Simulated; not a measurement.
An H-capped wurtzite AlN nanowire along [0001], 12 atoms a period besides the caps, stretched and compressed along its axis from its relaxed period of 5.161 Å, atoms relaxed at each length.

All values below come from PBE (plane waves to 420 eV, PAW). Mesh 1×1×6. No spin polarisation. It repeats along c; a and b span vacuum. An idealised model, cut from the bulk lattice. Symmetry and one short period hold its shape; lower forms weren't sought. Buckling under compression is shut out by symmetry and the short period. Energies are free energies at a Fermi–Dirac width of 0.02 eV, from the unstrained cell.

| strain (%) | energy (meV a period) | axial force (nN) | PBE gap (eV) |
|---|---|---|---|
| -3.0 | +79 | -1.68 | 5.72 |
| -1.5 | +19 | -0.81 | 5.68 |
| 0.0 | 0 | -0.01 | 5.64 |
| +1.5 | +20 | +0.80 | 5.60 |
| +3.0 | +76 | +1.55 | 5.56 |
| +6.0 | +298 | +3.02 | 5.49 |

The slope of the force at zero strain is 54 nN.
